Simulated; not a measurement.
Data:

```xyz
4
Lattice="2.5619 0.0000 0.0000 -1.2809 2.2186 0.0000 0.0000 0.0000 4.2372" Properties=species:S:1:pos:R:3 pbc="T T T"
B      0.0000     1.4791     0.0007
B      1.2809     0.7395     2.1193
N      0.0000     1.4791     1.5882
N      1.2809     0.7395     3.7068
```

Level of theory: PBE, rigid bands (plane waves, PAW, scalar-relativistic). Condition of this run: hydrostatic pressure of -9 GPa (compression positive) (the target of the relaxation). Cell: cell and atoms relaxed with PBEsol, then loaded as said.

### Question
Predict the electron conductivity mass (n e² τ/σ) at 300 K, by direction if it differs.

### Answer
0.52 (x), 0.52 (y), 0.31 (z) mₑ.

### Question
Predict the hole conductivity mass (n e² τ/σ) at 300 K, by direction if it differs.

### Answer
0.84 (x), 0.84 (y), 1.31 (z) mₑ.

### Question
And the band gap?

### Answer
5.24 eV at this level; semilocal functionals usually fall short of the measured gap.

Rigid bands, one relaxation time for all states, no polarons. Spin-orbit coupling is left out. Geometry: cell and atoms relaxed with PBEsol.
